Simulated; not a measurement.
## TaS2, response to strain

The reference is TaS2 in the CdI2 type structure (space group P-3m1, No. 164; a = 3.3686 Å, c = 5.9477 Å; layered, stacked along the Cartesian z axis; relaxed with 0.1 eV smearing). Axes: x lies along a and z along c of the hexagonal cell.

Strains are applied to the cell and any free atomic positions relax; under biaxial strain the out-of-plane vector relaxes too.

Level of theory: r2SCAN+rVV10, without spin-orbit coupling.

Candidates:
(a) biaxial strain +2.65 %, plane normal [001], relaxed out of plane
(b) biaxial strain −1.86 %, plane normal [001], relaxed out of plane
(c) biaxial strain −1.26 %, plane normal [001], relaxed out of plane

**Question.** Order them by out-of-plane strain, highest first.

**Answer.** (b) biaxial strain −1.86 %, plane normal [001], relaxed out of plane (+0.94 %), (c) biaxial strain −1.26 %, plane normal [001], relaxed out of plane (+0.63 %), (a) biaxial strain +2.65 %, plane normal [001], relaxed out of plane (-1.41 %)

Stability against distortions was not tested. The final runs are not spin-polarised. An odd electron count without spin: TaS2.
